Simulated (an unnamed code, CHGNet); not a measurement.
# PbI2 (R-3m, No. 166): properties by level of theory

| level (code) | equilibrium lattice constant a (Å) | c axis length (Å) |
|---|---|---|
| CHGNet 0.3.0 (CHGNet) | 4.648 | 23.779 |
| CHGNet-r²SCAN (CHGNet) | 4.621 | 22.176 |
| LDA (unnamed code) | 4.463 | 20.626 |
| PBEsol (unnamed code) | 4.539 | 21.447 |

Caveats: the cell comes from a level without a dispersion term, which matters for the spacing of layers, chains or molecules (LDA, PBEsol, and both CHGNet models, which learnt from PBE or r²SCAN data without such a term). The unnamed code's density-functional and Hartree–Fock values are scalar-relativistic unless marked +SOC, with PAW data made under PBE.

The computed numbers hold no vibrational or temperature effects.

The unnamed code is a first-principles code.
